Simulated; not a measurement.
CsPbCl₃ under load (perovskite held without octahedral tilts, space group P4/mmm), PBEsol with spin-orbit coupling, rigid bands. Condition of this run: biaxial stress xx = yy = 1 GPa (compression positive) (the target of the relaxation). Band gap 0.50 eV, N_c = 1.22e18 cm⁻³ and N_v = 1.01e18 cm⁻³ at 300 K, conductivity masses along z (a = (5.54, 0.00, 0.00) Å; b = (0.00, 5.54, 0.00) Å; c = (0.00, 0.00, 5.64) Å) of 0.145 mₑ (electrons) and 0.138 mₑ (holes). Take k_BT = 0.02585 eV.

Task: Find the intrinsic carrier density and the intrinsic Fermi level.

Result: n_i = √(N_c N_v) exp(−E_g/2k_BT) = 1.11e18 × exp(−9.67) = 7.0e13 cm⁻³. The level lies (k_BT/2) ln(N_v/N_c) = -2 meV from mid-gap (positive towards the conduction band). Each 0.1 eV added to the gap lowers n_i by a factor of 6.9.

Task: What thermal injection velocity √(2k_BT/πm) limits a ballistic channel along the direction named?

Result: 1.41e7 cm/s for electrons and 1.45e7 cm/s for holes, a ratio of √(m_h/m_e) = 0.976, for dilute carriers.

Rigid bands with the computed gap. PBEsol with spin-orbit coupling puts the gap of CsPbCl₃ far below the measured one, so the real intrinsic density is many orders of magnitude lower than this n_i. The masses take one relaxation time for all states.
